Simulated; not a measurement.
Starting geometry of a relaxation of a model of amorphous carbon (C$_{48}$), as a machine-learned potential (CHGNet) and a short ab initio anneal left it, thermal displacements included (the thermostat lags, so the frame can be far hotter than the set 300 K). It is a model cell: composition and starting density were chosen by hand, and all elements were melted together.

```xyz
48
Lattice="7.3359 0.0000 0.0000 0.0000 7.3359 0.0000 0.0000 0.0000 7.3359" Properties=species:S:1:pos:R:3 pbc="T T T"
C      6.4434     5.3792     3.6012
C      2.2604     7.0213     0.7939
C      2.0850     4.8007     3.7391
C      2.1456     0.4580     6.2493
C      0.7714     2.6630     1.1318
C      4.3478     4.8144     4.8277
C      5.7277     2.4844     1.3846
C      7.2857     7.2164     0.3458
C      4.4828     1.2039     5.6463
C      6.6308     4.8490     5.0220
C      5.4508     4.6937     5.6723
C      0.6078     4.7803     5.5678
C      4.1024     5.7838     2.4404
C      3.0661     5.2843     5.6132
C      4.5236     6.7610     0.0222
C      4.3709     2.5095     1.7578
C      4.9984     6.3830     1.2423
C      5.1889     1.8693     4.7359
C      2.9646     1.4175     5.6979
C      6.5899     0.2521     6.4319
C      0.1937     3.3766     0.1612
C      2.7807     2.8137     5.1469
C      6.7090     1.4100     4.3807
C      2.6237     5.7217     2.6909
C      1.7048     5.5546     4.9716
C      3.7349     2.6935     2.9727
C      6.0231     3.4545     0.3633
C      5.1791     0.2418     6.5084
C      6.9300     2.1425     1.9742
C      1.1835     7.1193     4.7154
C      7.1301     6.2893     2.6502
C      2.0364     6.7247     2.1536
C      1.2182     0.0937     7.2945
C      5.0915     4.0125     6.9698
C      4.1237     3.1209     4.4870
C      2.5506     4.0189     6.3557
C      2.4105     2.5535     2.7930
C      0.0473     0.4574     5.2039
C      3.6995     3.6239     7.2849
C      2.0930     3.4706     3.8852
C      6.5540     6.6072     1.4893
C      4.9054     5.1807     3.4726
C      7.2618     1.2723     3.1043
C      2.1756     2.4790     1.4275
C      3.1195     6.5380     6.9669
C      0.8731     0.0342     3.1294
C      3.3985     2.6456     0.7714
C      1.1362     4.0203     6.6362
```

Method: PBE-D3(BJ), scalar-relativistic without spin-orbit coupling (plane waves to 420 eV, PAW). Sampling: one k-point at (1/4, 1/4, 1/4); Fermi-Dirac width 0.05 eV; no spin polarisation. The cell may change its volume and shape.

Bonds are counted up to C-C 1.83 Å.

**Question.** What does the relaxation do?

**Answer.** The energy falls by 240 meV/atom in 13 steps, and the largest force component goes from 5.59 to 0.014 eV/Å. Self-consistency was reached. The volume changes by -0.8 %, to 391.6 Å³ (the energy change holds a step of up to some meV/atom where a fresh plane-wave basis is taken at the new cell). Stress components of up to 0.0 GPa stay. Mean coordination at one set of cut-offs (metal atoms count anions alone where O, N, F or Cl are present): C 3.12 to 3.17.

**Question.** Which 6 atoms move most, and how (Å, apart from the cell's own change and a common shift)?

**Answer.** 
```csv
atom,dx,dy,dz
C2,-0.22,-0.34,-0.01
C30,-0.24,-0.07,-0.23
C7,0.20,0.24,0.05
C4,0.14,0.02,0.24
C1,-0.15,0.21,0.08
C26,0.17,-0.20,0.07
```
